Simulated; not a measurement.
A geometry from early in the relaxation of a constructed model of the (100) surface of 3C silicon carbide, Si-terminated, top plane replaced by B dimers, 2x1 (bottom of the slab: dihydride, held).

```yaml
crystal:
  lattice:
    - [0.00000, 6.19426, 0.00000]
    - [-3.09713, 0.00000, 0.00000]
    - [0.00000, 0.00000, 24.50000]
  atoms:
    - { symbol: C, position: [0.25000, 0.00000, 0.36411] }
    - { symbol: C, position: [0.75000, 0.00000, 0.36411] }
    - { symbol: Si, position: [0.25000, 0.50000, 0.40880] }
    - { symbol: Si, position: [0.75000, 0.50000, 0.40880] }
    - { symbol: C, position: [0.00003, 0.50000, 0.45345] }
    - { symbol: C, position: [0.50000, 0.50000, 0.45351] }
    - { symbol: Si, position: [0.99815, 0.00000, 0.49817] }
    - { symbol: Si, position: [0.50170, 0.00000, 0.49831] }
    - { symbol: C, position: [0.24933, 0.00000, 0.54227] }
    - { symbol: C, position: [0.75059, 0.00000, 0.54365] }
    - { symbol: Si, position: [0.24654, 0.50000, 0.58745] }
    - { symbol: Si, position: [0.75152, 0.50000, 0.58930] }
    - { symbol: C, position: [0.00135, 0.50000, 0.63443] }
    - { symbol: C, position: [0.49695, 0.50000, 0.63219] }
    - { symbol: B, position: [0.10611, 0.00000, 0.65750] }
    - { symbol: B, position: [0.39767, 0.00000, 0.64751] }
    - { symbol: H, position: [0.39014, 0.00000, 0.33458] }
    - { symbol: H, position: [0.10986, 0.00000, 0.33458] }
    - { symbol: H, position: [0.89014, 0.00000, 0.33458] }
    - { symbol: H, position: [0.60986, 0.00000, 0.33458] }
```

Set-up: 20 atoms, 8.1 Å thick at the start with caps and adatoms (thin: gaps and levels are the slab's own); mesh 5x9x1; 0.025 eV smearing; dipole correction on; one frame; held to the start's symmetry, so lower structures may exist; no spin, no spin-orbit, no U.

Q: Which of the free atoms feel forces over three tenths of the largest in PBE, and what are they? Held atoms (counted from 1): 1, 2, 3, 4, 17, 18, 19, 20.

A: 

```csv
atom,Fx (eV/Å),Fy,Fz
B15,0.00,-0.49,-2.50
C13,0.00,0.83,1.35
B16,0.00,0.28,1.05
Si11,0.00,-0.26,-0.73
```
